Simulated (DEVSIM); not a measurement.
System: Co/Ta2O5/p-GaAs capacitor, at 300 K.

```tsv
layer (left to right)	material	thickness (nm)	Na (cm⁻³)
1	Ta2O5	28.0	-
2	GaAs	680	8.9e17
```

Metal gate on the left, work function 5 eV. Fixed charge at the semiconductor interface 2.6e12 cm⁻² (in units of +e); interface traps 4.4e12 cm⁻² eV⁻¹, uniform in energy, neutral level at 0.7 of the gap above the valence band.

This is a model device: material constants are rounded textbook-type values typed into the input, and sizes, dopings and lifetimes were drawn at random. Values at 300 K.

| parameter | Ta2O5 | GaAs |
|---|---|---|
| gap (eV) | 4.4 | 1.424 |
| affinity (eV) | 3.3 | 4.07 |
| permittivity | 24 | 12.9 |
| Nc (cm⁻³) | - | 4.7e17 |
| Nv (cm⁻³) | - | 9e18 |

Simulated with DEVSIM: 1D Poisson equation in equilibrium, Boltzmann statistics, complete ionisation; no quantum confinement or tunnelling. Metal contacts follow the ideal Schottky-Mott rule: no Fermi-level pinning, no interface dipoles.

Base results: minimum of the low-frequency capacitance (μF/cm²) 0.425; flat-band voltage (V) -1.85; capacitance of the dielectric stack (μF/cm²) 0.759.

Q: What follows from this one change: fixed charge 2.6e+12 → 5e+10 cm^-2?

A: minimum of the low-frequency capacitance little changed (0.425 μF/cm²); flat-band voltage -1.85 → -1.31 V; capacitance of the dielectric stack little changed (0.759 μF/cm²).

Q: What follows from this one change: interface trap density 4.4e+12 → 2e+12 cm^-2 eV^-1?

A: minimum of the low-frequency capacitance 0.425 → 0.329 μF/cm²; flat-band voltage -1.85 → -1.38 V; capacitance of the dielectric stack little changed (0.759 μF/cm²).

Q: What follows from this one change: gate work function 5 → 4.85 eV?

A: minimum of the low-frequency capacitance little changed (0.425 μF/cm²); flat-band voltage -1.85 → -2.00 V; capacitance of the dielectric stack little changed (0.759 μF/cm²).

Q: What follows from this one change: substrate doping 8.9e+17 → 1.8e+18 cm^-3?

A: minimum of the low-frequency capacitance 0.425 → 0.444 μF/cm²; flat-band voltage -1.85 → -1.89 V; capacitance of the dielectric stack little changed (0.759 μF/cm²).

Q: What follows from this one change: Ta2O5 thickness 0.028 → 0.02 μm?

A: minimum of the low-frequency capacitance 0.425 → 0.506 μF/cm²; flat-band voltage -1.85 → -1.45 V; capacitance of the dielectric stack 0.759 → 1.06 μF/cm².
